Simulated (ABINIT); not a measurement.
Worked example: self-consistent single point of SiSe2 (Ibam, 6 atoms in the cell) in ABINIT.

Method of the run: PBE, norm-conserving pseudopotentials (PseudoDojo nc-sr-05 PBE standard) (plane waves; ABINIT 10.0.3).

The change in words: lattice scaled by 0.98. Reference geometry:
```xyz
6
Lattice="-3.3560 4.7488 2.9508 3.3560 -4.7488 2.9508 3.3560 4.7488 -2.9508" Properties=species:S:1:pos:R:3 pbc="T T T"
Si     0.0000     0.0000     4.4262
Si     0.0000     0.0000     1.4754
Se     1.2704    -1.2001     2.9508
Se     2.0856     5.9489     0.0000
Se     1.2704     1.2001     0.0000
Se     2.0856     3.5487     2.9508
```

Reference input (self-consistent single point, DFT, PBE, plane waves, norm-conserving pseudopotentials (PseudoDojo nc-sr-05 PBE standard)): pseudos = [Si.upf, Se.upf]; ecut = 43 Ha; occopt = 1; ngkpt = 3 3 3; nshiftk = 1; shiftk = 0 0 0; potentials = PseudoDojo nc-sr-05 PBE standard; nband = 38; kptopt = 1; nstep = 60; tolvrs = 1e-10; diemac = 9. This run's input differs from it in these lines:

```diff
@@ -5,5 +5,5 @@
 rprim
-        -6.3418774105    8.9738936261    5.5762246355
-         6.3418774105   -8.9738936261    5.5762246355
-         6.3418774105    8.9738936261   -5.5762246355
+        -6.2150389931    8.7944149977    5.4647005586
+         6.2150389931   -8.7944149977    5.4647005586
+         6.2150389931    8.7944149977   -5.4647005586
 natom 6
```

The program printed (abridged):

```
--- !BeginCycle
solver: {iscf: 7, nstep: 60, nline: 4, wfoptalg: 0, }
tolerances: {tolvrs: 1.00E-10, }
...

     iter   Etot(hartree)      deltaE(h)  residm     vres2
 ETOT  1  -483.36457774853    -4.834E+02 1.716E+00 2.747E+03
 ETOT  2  -492.75960356410    -9.395E+00 2.696E-02 6.841E+03
 ETOT  3  -493.36013633190    -6.005E-01 2.793E-02 1.160E+03
 ETOT  4  -493.42516815217    -6.503E-02 3.326E-03 6.165E+02
 ETOT  5  -493.49144808252    -6.628E-02 2.365E-03 3.908E+01
   [... 6 lines left out ...]
 ETOT 12  -493.49594776655    -5.792E-11 2.074E-04 2.649E-08
 ETOT 13  -493.49594776654     5.912E-12 9.504E-05 1.624E-09
 ETOT 14  -493.49594776654     2.899E-12 1.583E-04 1.585E-10
 ETOT 15  -493.49594776654    -4.491E-12 7.000E-05 1.533E-11
 At SCF step   15       vres2   =  1.53E-11 < tolvrs=  1.00E-10 =>converged.

 Cartesian components of stress tensor (hartree/bohr^3)
  sigma(1 1)= -1.54987015E-04  sigma(3 2)=  0.00000000E+00
  sigma(2 2)= -1.48040644E-04  sigma(3 1)=  0.00000000E+00
  sigma(3 3)= -2.08202223E-04  sigma(2 1)=  0.00000000E+00

 ----iterations are completed or convergence reached----

 reduced coordinates (array xred) for    6 atoms
       0.750000000000      0.750000000000      0.000000000000
       0.250000000000      0.250000000000      0.000000000000
       0.373640000000      0.689270000000      0.062910000000
       0.626360000000      0.310730000000      0.937090000000
       0.126360000000      0.189270000000      0.315630000000
       0.873640000000      0.810730000000      0.684370000000
 cartesian forces (eV/Angstrom) at end:
   [... lines left out ...]
 Fermi (or HOMO) energy (eV) =   1.33372   Average Vxc (eV)=  -8.27149
   [... lines left out ...]
total_energy        : -4.93495947766543E+02
total_energy_eV     : -1.34287076680299E+04
band_energy         : -7.20894783972629E+01
...

-Cartesian components of stress tensor (GPa)         [Pressure=  5.0136E+00 GPa]
- sigma(1 1)= -4.55987464E+00  sigma(3 2)=  0.00000000E+00
- sigma(2 2)= -4.35550540E+00  sigma(3 1)=  0.00000000E+00
- sigma(3 3)= -6.12551986E+00  sigma(2 1)=  0.00000000E+00

 Calculation completed.
```

The run converged in 15 iterations. Against the reference run the free energy goes up by 35.7 meV/atom, the pressure goes from 1.36 to 5.01 GPa, the largest force goes from 0.277 to 1.196 eV/Å and the gap on the mesh goes from 2.230 to 2.325 eV.

The starting cell comes from a database of computed structures (which also holds hypothetical and non-ambient phases and stackings), without a prior relaxation at this level. Its lattice was rescaled by a random factor within 2.5 % of one. For this run, on top of that: lattice scaled by 0.98. With a pressure of about 5 GPa the cell is away from its equilibrium volume at this level. Forces in this geometry exceed 1 eV/Å.

Cost on one core of a shared machine: roughly 8 min.
